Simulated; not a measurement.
A 65-atom cell of H interstitial started at a bond centre in zinc-blende CdTe, charge +1, off equilibrium (a step of a relaxation). These are PBE, PAW (plane waves to 420 eV) values and carry that method's errors. 2×2×2 shifted k-points, no spin polarisation. The relaxation began from host sites, with small random moves. Other starts of this defect can end lower.

```
65
Lattice="13.240 0.000 0.000 0.000 0.000 -13.240 0.000 13.240 0.000" Properties=species:S:1:pos:R:3 pbc="T T T"
Cd    -0.270     0.202     0.228
Cd     0.003     3.305    -3.310
Cd     3.310     3.317    -0.008
Cd     3.284     0.021    -3.286
Te     1.662     4.966    -1.655
Te     1.648     1.654    -4.968
Te     4.965     1.660    -1.657
Te     4.966     4.964    -4.972
Cd     0.007     6.619     0.004
Cd    -0.063     9.886    -3.331
Cd     3.304     9.868     0.022
Cd     3.305     6.614    -3.313
Te     1.883    11.272    -1.954
Te     1.658     8.275    -4.958
Te     4.972     8.273    -1.655
Te     4.957    11.581    -4.964
Cd    -0.008     0.002    -6.619
Cd    -0.006     3.316    -9.923
Cd     3.317     3.316    -6.620
Cd     3.312    -0.008    -9.922
Te     1.655     4.960    -8.281
Te     1.665     1.652   -11.583
Te     4.962     1.662    -8.277
Te     4.970     4.968   -11.582
Cd     0.006     6.619    -6.615
Cd     0.005     9.935    -9.930
Cd     3.312     9.932    -6.628
Cd     3.317     6.614    -9.928
Te     1.650    11.584    -8.269
Te     1.651     8.274   -11.591
Te     4.971     8.271    -8.276
Te     4.958    11.580   -11.583
Cd     6.618     0.000    -0.008
Cd     6.619     3.318    -3.316
Cd     9.934     3.309     0.006
Cd     9.919    -0.004    -3.315
Te     8.270     4.960    -1.651
Te     8.275     1.662    -4.961
Te    11.586     1.656    -1.669
Te    11.593     4.965    -4.963
Cd     6.612     6.619     0.000
Cd     6.620     9.923    -3.307
Cd     9.932     9.925     0.001
Cd     9.930     6.616    -3.304
Te     8.271    11.590    -1.653
Te     8.273     8.273    -4.971
Te    11.590     8.270    -1.649
Te    11.582    11.592    -4.960
Cd     6.612     0.002    -6.617
Cd     6.624     3.306    -9.935
Cd     9.928     3.307    -6.627
Cd     9.922     0.005    -9.922
Te     8.269     4.967    -8.272
Te     8.276     1.646   -11.587
Te    11.584     1.648    -8.280
Te    11.592     4.963   -11.582
Cd     6.627     6.619    -6.625
Cd     6.619     9.922    -9.933
Cd     9.937     9.925    -6.620
Cd     9.928     6.619    -9.937
Te     8.277    11.577    -8.275
Te     8.281     8.279   -11.590
Te    11.581     8.280    -8.280
Te    11.585    11.573   -11.588
H      1.147    12.128    -1.160
```

Question: Which atoms (counted from 1) feel the largest forces, and how much energy is released by the end of this relaxation?

Answer: 
```tsv
atom	Fx	Fy	Fz	size (eV/Å)
H65	-4.98	5.69	5.35	9.26
Te13	4.95	-5.45	-4.96	8.88
Cd4	0.54	0.47	-0.54	0.89
Cd10	-0.53	-0.42	-0.53	0.85
Cd11	0.50	-0.22	0.44	0.70
Cd1	-0.01	0.44	0.25	0.51
```
Relaxation lowers the energy by 1.46 eV.
